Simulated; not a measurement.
Consider AlAs in the zinc blende structure (space group F-43m, No. 216; a = 5.677 Å).

The change: full substitution Al → Ga; the structure is relaxed again.

Calculations: Kohn–Sham DFT with the r2SCAN functional, run with PAW and 500 eV plane waves, without spin-orbit coupling, earlier PAW set.

Base, band edges from the VBM (valence, conduction): X -2.22, 1.81; W -2.85, 4.72; L -0.85, 2.62; Γ 0.00, 2.63; K -1.84, 2.64; U -1.84, 2.64 eV.

Q: Give the band edges at the high-symmetry points of the new zone, measured from its valence-band maximum.

A: 
```
point  valence edge (eV)  conduction edge (eV)
-----  -----------------  --------------------
Γ                   0.00                  0.97
X                  -2.75                  1.78
U                  -2.32                  2.29
K                  -2.32                  2.29
L                  -1.17                  1.36
W                  -3.40                  5.01
```

The gap is 0.97 eV, direct at Γ.

Stability against distortions was not tested.
